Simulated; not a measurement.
Start of a relaxation of wurtzite AlN (0 0 1) on 3C silicon carbide (1 1 1) (film strained to the substrate, faces as cut; a periodic stack without vacuum, whose hypothetical terminations leave atoms at the interfaces without their usual fourfold bonding), prepared with a machine-learned potential:

```
CELL_PARAMETERS angstrom
      3.09713     0.00000    -0.07374
      1.54856     2.68219    -0.03864
     -2.29694    -0.01958    31.09762
ATOMIC_POSITIONS crystal
  C  0.84528 0.58086 0.02377
  C  0.26611 0.89952 0.10535
  C  0.68383 0.22698 0.18619
  C  0.10165 0.55255 0.26745
  C  0.52149 0.88673 0.34909
  C  0.93796 0.23100 0.43080
  Si 0.90976 0.56637 0.08231
  Si 0.32984 0.89394 0.16527
  Si 0.74795 0.21939 0.24683
  Si 0.16796 0.55249 0.32832
  Si 0.58163 0.89792 0.40935
  Si 0.81700 0.32928 0.48917
  Al 0.70935 0.93307 0.56962
  Al 0.12326 0.27972 0.65187
  N  0.76856 0.94545 0.62992
  N  0.02568 0.26454 0.54936
  Al 0.86867 0.95615 0.73381
  Al 0.27921 0.29083 0.81574
  N  0.92497 0.95710 0.79387
  N  0.18095 0.28849 0.71209
  Al 0.02792 0.95542 0.89776
  Al 0.46190 0.26807 0.98373
  N  0.10071 0.93894 0.95722
  N  0.34014 0.28790 0.87555
```

Level of theory: PBE (plane waves to 420 eV, PAW). No spin–orbit coupling; the runs are not spin-polarised. Its k-point mesh 9×9×1, Fermi–Dirac width 0.05 eV.

Held fixed: cell quantities a, b, gamma; free forces relaxed under 0.04 eV/Å.

### Question
What does it relax into, and how much energy is released?

### Answer
The energy falls by 0.597 eV, and the end has space group P1. The Si at the interface has only two close neighbours, one C and one N, so this is a local minimum search from an artificial cut, not a model of a well-bonded grown interface.

```
CELL_PARAMETERS angstrom
      3.09706     0.00000    -0.07658
      1.54853     2.68219    -0.04001
     -2.31673    -0.01874    31.46227
ATOMIC_POSITIONS crystal
  C  0.84611 0.58218 0.02811
  C  0.25802 0.91727 0.10865
  C  0.67075 0.25201 0.18919
  C  0.08370 0.58662 0.26970
  C  0.49668 0.92132 0.35020
  C  0.90871 0.25647 0.43023
  Si 0.90395 0.58381 0.08779
  Si 0.31719 0.91840 0.16876
  Si 0.73008 0.25302 0.24923
  Si 0.14303 0.58776 0.32977
  Si 0.55568 0.92289 0.41037
  Si 0.96923 0.25765 0.49099
  Al 0.71342 0.92629 0.56982
  Al 0.12660 0.26161 0.65078
  N  0.77228 0.92797 0.62961
  N  0.02688 0.25917 0.54974
  Al 0.87309 0.93015 0.73165
  Al 0.28662 0.26483 0.81254
  N  0.93226 0.93124 0.79136
  N  0.18548 0.26306 0.71047
  Al 0.03383 0.93240 0.89344
  Al 0.44880 0.26824 0.97661
  N  0.09317 0.93299 0.95312
  N  0.34620 0.26537 0.87229
```
